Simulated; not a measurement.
Base system: CdO in the rock salt structure (space group Fm-3m, No. 225; a = 4.6909 Å).

One thing is altered: every lattice vector is shortened by 2.66 %, atoms relaxed at fixed cell.

Levels (PAW, earlier PAW set): PBEsol (420 eV, without spin-orbit coupling); r2SCAN (500 eV, no SOC).

The geometry is relaxed with PBEsol.

- PBEsol band gap: zero
- PBEsol pressure: 14.2 GPa
- PBEsol gap character: absent

Predict the band gap, electron mass, pressure and gap character from r2SCAN.

The band gap goes from zero to 0.28 eV; the electron mass comes out as 0.17 mₑ (at Γ); the pressure increases by 2.7 GPa, from 14.2 GPa to 16.9 GPa; the gap character goes from absent to indirect, L → Γ.

Single points use the geometry relaxed with PBEsol. Their cutoffs differ, which shifts pressures a little. The mesh was chosen for an insulator and is coarse for the gapless case. The cells carry an imposed strain or load. Masses are band curvatures over ±0.01 Å⁻¹ around the edge. No phonon test of stability was made. All final runs are without spin polarisation. A zero or small gap of CdO can be the functional's error rather than a property of the material.
